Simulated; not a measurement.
Consider C in the diamond structure (space group Fd-3m, No. 227; a = 3.572 Å). Axes: x, y, z lie along the cube axes.

One thing is altered: the cell is compressed by 5.05 % along y with no lateral relaxation, atoms relaxed at fixed cell.

Levels (PAW, earlier PAW set): PBE (420 eV, no SOC); PBE+SOC (420 eV, spin-orbit coupling included).

The geometry is relaxed with PBE.

| Item | Value |
|---|---|
| PBE hole mass | 0.58 mₑ along y, 0.25 mₑ across (at Γ) |
| PBE valence-band top at Γ | 0.00, -0.76, -0.76 eV |
| PBE band gap | 2.89 eV |

Question: How does going to PBE+SOC change the hole mass, valence-band top at Γ and band gap?

Answer: The hole mass is still 0.58 mₑ along y, 0.25 mₑ across (at Γ); the valence-band top at Γ (three highest Kramers pairs, from the VBM) goes from 0.00, -0.76, -0.76 eV to 0.00, -0.76, -0.77 eV; the band gap stays 2.89 eV.

Single points use the geometry relaxed with PBE. The spin-orbit shifts are approximate. The cells carry an imposed strain or load. Effective masses come from finite differences of ±0.01 Å⁻¹. Stability against distortions was not tested.
